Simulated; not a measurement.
We consider C (diamond, built as a model structure, Fd-3m, No. 227, 2 atoms in the cell), described by HSE06 (plane waves, PAW).

The run printed, among other lines:

```
WARN crystal.lattice, of which some number shows no typed digit to judge by, misses the space group found at crystal.symmetry.tolerance 1.0e-5 by more than …
WARN output.stress: scf.exx.energy_threshold = 1e-6 eV is looser than the 2e-8 eV advised for a stress under a hybrid functional (1e-8 eV for each atom of the …
Crystal: 2 atoms, lattice volume = 11.222 Å³
Basis set: ecut = 460 eV, 259 PW (Γ), exchange–correlation on 36×36×36 points (8 copies of the dense FFT grid, shifted against one another)
Bands: 8, of which v1, the nominal top of the filled ones, is band 4 counted from 1 (3 counted from 0)
Symmetry: 48 space group operations
Space group: Fd-3m (ITA 227), of the structure as read, at distance tolerance 2.2e-5 Å
k-points: 104 of 2744
SCF iter   1: F=—  HF=-501.617551 eV  |F-HF|=—  |Δ(HF+E_count)|=         —  Δρ=1.58e-3  dr2=5.48e-5
SCF iter   2: F=-501.617763 eV  HF=-501.617707 eV  |F-HF|=5.65e-5  |Δ(HF+E_count)|=   1.56e-4  Δρ=7.77e-4  dr2=1.13e-5
Crystal: 2 atoms, lattice volume = 11.222 Å³
Initial density: handed on by an earlier stage of this run
  ...
Crystal: 2 atoms, lattice volume = 11.222 Å³
SCF iter   3: F=—  HF=-501.771446 eV  |F-HF|=—  |Δ(HF+E_count)|=   7.63e-8  Δρ=7.17e-6  dr2=3.53e-9
SCF iter   4: F=-501.771446 eV  HF=-501.771446 eV  |F-HF|=6.82e-13  |Δ(HF+E_count)|=   1.73e-9  Δρ=3.98e-7  dr2=8.28e-11
SCF 3 converged in 4 iterations: F = -501.771446 eV  dr2 = 8.28e-11
Free energy (F): -501.771446 eV
Internal energy: -501.771446 eV  (E = F + TS)
E sigma→0 (E₀):  -501.771446 eV
Fermi energy:    15.528750 eV
--- Forces (eV/Å), atoms counted from 1 ---
  atom   1  C      0.00000000    -0.00000000     0.00000000
  atom   2  C      0.00000000     0.00000000     0.00000000
--- Stress (GPa, compression-positive) ---
       -3.293099       0.000000       0.000000
        0.000000      -3.293099      -0.000000
       -0.000000       0.000000      -3.293099
  P = ⅓ Tr σ = -3.2931 GPa (-32.931 kbar)
```

Problem. Write an input file that could have produced this run (the log leaves some choices open).

Solution. Several could match; the one computed here: 
Input:
```yaml
crystal:
  lattice:
    - [-1.2564990415, 1.2564990415, 1.7769537611]
    - [1.2564990415, -1.2564990415, 1.7769537611]
    - [1.2564990415, 1.2564990415, -1.7769537611]
  atoms:
    - { symbol: C, position: [0.0, 0.0, 0.0] }
    - { symbol: C, position: [0.75, 0.25, 0.5] }
basis:
  ecutwfc: 460
  ecutrho_ratio: 4
  xc_grid: 2
kpoints:
  mp_grid: { grid: [14, 14, 14] }
hamiltonian:
  xc: hse06
  dispersion: none
  pseudopotentials: { kind: paw }
scf:
  occupations: { method: fermi_dirac, width: 0.05 }
  convergence: { dr2_threshold: 0.0000000002 }
output:
  forces: true
  stress: true
  eigenvalues: true
```

The PAW data were made under PBE.

Note: cell and atoms aren't relaxed at this level (pressure -3.3 GPa).

Computing time: about 90 core-seconds (a rough figure).

A model structure was made by putting elements into a prototype or built by hand; here it ended with the formula and space group of a phase in our tables.

The program is a code for electronic structure.
